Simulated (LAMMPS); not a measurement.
MD of C (diamond structure) at zero pressure, 1000 atoms, as a crystal; each row is its own run.

Level of theory: classical MD, pair style tersoff, file SiCGe.tersoff (SiCGe.tersoff-Si(D)-C) (LAMMPS).

```csv
T (K),enthalpy (eV/atom)
200,-7.3185
300,-7.2925
2400,-6.7282
3000,-6.5600
3600,-6.3812
4200,-6.1791
4800,-5.9524
```

Question: Fit a straight line, y = a + b x, to these rows (x is the first column, y the second) and predict the run at x = 1800.

Answer: Least squares gives a = -7.3954 and b = 0.0002895. At x = 1800 the fit predicts -6.8743 eV/atom. The run itself gave -6.8936 ± 0.0008 eV/atom, so the fit is 19 meV/atom high.

Caution: in nature diamond is only metastable at zero pressure, where graphite is the stable solid, and short runs keep a crystal in its starting form.

Caution (rows 200; 300): nuclei are classical, which matters for such light atoms.

Caution (rows 1800; 2400; 3000; 3600; 4200; 4800): a run this short can hold a crystal over, or a liquid under, the potential's own melting point, which these runs don't give.
